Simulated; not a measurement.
Consider MgB$_{2}$ (space group P6/mmm, No. 191; a = 3.0753 Å, c = 3.5248 Å; relaxed with 0.1 eV smearing). Axes: x lies along a and z along c of the hexagonal cell.

Computed with plane-wave PAW DFT at the PBE level (unnamed code 420 eV), without spin-orbit coupling.

The change: an isotropic linear strain of −2.50 %, atoms relaxed at fixed cell.

Question: Predict the stress tensor and what it implies for the stiffness.

Answer: Stress of the strained cell less that of the base (GPa, compression positive):
```
   15.0     0.0     0.0
    0.0    15.0     0.0
    0.0     0.0     9.7
```

Then B = −ΔP/(ΔV/V₀) with ΔV/V₀ = -0.0731 gives secant stiffness values (nonlinear terms included at this strain): B (at held cell shape, above the free-shape value) ≈ 181 GPa.

As a check, the harmonic strain energy −½ V₀ Δσ:ε is 30 meV/atom; the computed energy rise is 27 meV/atom.

Whether these cells are dynamically stable was not tested. The final runs are not spin-polarised.
